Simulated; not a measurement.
How a calculation on a (110) slab of YTi (cut from a parent of space group no. 221; 6 atoms in the cell) responds to its settings

```yaml
crystal:
  lattice:
    - [3.65809, 0.00000, 0.00000]
    - [0.00000, 5.17332, 0.00000]
    - [0.00000, 0.00000, 17.17330]
  atoms:
    - { symbol: Y, position: [0.97795, 0.93056, 0.34560] }
    - { symbol: Y, position: [0.01575, 0.43415, 0.49736] }
    - { symbol: Y, position: [0.99797, 0.89824, 0.65952] }
    - { symbol: Ti, position: [0.51925, 0.40395, 0.34933], spin: 1.0 }
    - { symbol: Ti, position: [0.50490, 0.90604, 0.50082], spin: 1.0 }
    - { symbol: Ti, position: [0.48418, 0.42705, 0.64738], spin: 1.0 }
```
(The spins are starting values, not results.)

Base run A: PBE, PAW files run with an electronic-structure code, self-consistent single point.

Its settings: kpoints.mp_grid.grid = 6 4 1; hamiltonian.xc = pbe; hamiltonian.pseudopotentials = {kind: paw} (the program's default PAW files); magnetization.spin_polarized = true; scf.occupations.method = gaussian; scf.occupations.width = 0.0073 Ry.

The starting cell comes from a database of computed structures (which also holds hypothetical and non-ambient phases and stackings), without a prior relaxation at this level. The slab is cut from that crystal, and its faces are unrelaxed. Its atoms were displaced at random. The magnetic order is the one reached from the typed start; others were not searched systematically.

ΔF is the free energy per atom less that of run A. A dash stands where there is no value to compare (another energy zero or no entropy term, no result, no spin, no clean gap, or a mesh too coarse for one). 

These are the values that this program gave, and no reference: magnetic slabs can end in a higher state.

Run A gave: largest force (eV/Å) 0.634; size of the net moment (μB/atom) 1.17.

Runs:
- B: no spin polarisation (starting moments removed); magnetization.spin_polarized: true → default
- C: parallel starting moments (0 0 0 0.05 0.05 0.05 μB)
- D: parallel starting moments (0 0 0 0.25 0.25 0.25 μB)
- E: parallel starting moments (0 0 0 1.5 1.5 1.5 μB)
- F: opposed starting moments (0 0 0 1 -1 1 μB)
- G: opposed starting moments (0 0 0 1 1 -1 μB)
- H: non-collinear run, moments along x (0 0 0 1 1 1 μB); magnetization.spin_polarized: true → default; magnetization.noncollinear: default → true; spin_axis: default → 1 0 0

### Question
What does run G change against A?

### Answer
The free energy goes down by 8.6 meV/atom, the largest force goes from 0.634 to 0.648 eV/Å and the size of the net moment goes from 1.17 to 0.24 μB/atom.

```csv
run,ΔF (meV/atom),largest force (eV/Å),size of the net moment (μB/atom)
A,0.00,0.634,1.17
B,58.7,0.823,–
C,-8.6,0.648,0.24
D,0.00,0.634,1.17
E,0.00,0.634,1.17
F,-0.13,0.608,0.74
G,-8.6,0.648,0.24
H,0.00,0.634,1.17
```

Keys are those of the program.
